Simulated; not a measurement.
We consider C (R-3m, No. 166, 4 atoms in the cell; start COD 1000065; another form than the element's usual one), described by PBEsol (PAW).

Run with plane-wave cutoff 520 eV, 16×16×16 k mesh, Fermi–Dirac smearing 0.01 eV, scalar-relativistic PAW data made under PBE.

Cell (relaxed at this level):

C is modelled in the trigonal space group R-3m, hexagonal axes (No. 166), Pearson symbol hR4. Conventional cell: a = b = 2.459 Å, c = 33.704 Å, α = β = 90.00°, γ = 120.00°. C1 on 6c is surrounded by 3 C at 1.419 Å (trigonal planar). C2 on 6c has 3 C at 1.419 Å (trigonal planar). (Neighbours: up to the widest gap in distance over summed covalent radii, below 1.35, at either atom.)
(The calculation used a cell of 4 atoms; values per cell refer to that cell.)

Question: Estimate the band gap and Γ–Γ gap that the calculation returns.

Answer: 
band gap: 1.02 eV (on the SCF k mesh)
Γ–Γ gap: 6.09 eV

Note: the relaxation could not lower the start's symmetry, so the cell can be a saddle point above a distorted one.

The computed numbers hold no vibrational or temperature effects.

The result took roughly 2.2 core-minutes.
